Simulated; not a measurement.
```
Y
1.0
    3.58449     0.00000     0.00000
   -1.79224     3.10426     0.00000
    0.00000     0.00000    29.17718
Y
10
Direct
  0.00000   0.00000   0.99938
  0.33333   0.66667   0.09862
  0.66667   0.33333   0.19929
  0.00000   0.00000   0.29966
  0.33333   0.66667   0.40000
  0.66667   0.33333   0.50034
  0.00000   0.00000   0.60071
  0.33333   0.66667   0.70138
  0.66667   0.33333   0.80062
  0.33333   0.66667   0.90000
```

These are PBE (plane waves to 420 eV, PAW) values and carry that method's errors. Scalar-relativistic, without spin–orbit coupling. Its k-point mesh 27×27×5, Fermi–Dirac width 0.1 eV.

### Question
This stack holds a planar fault. Which, and at what energy?

### Answer
1 × extrinsic fault in 3C of Y (in a parent form that need not be the stable one), layers hccccccchc; about -110 mJ/m² each.
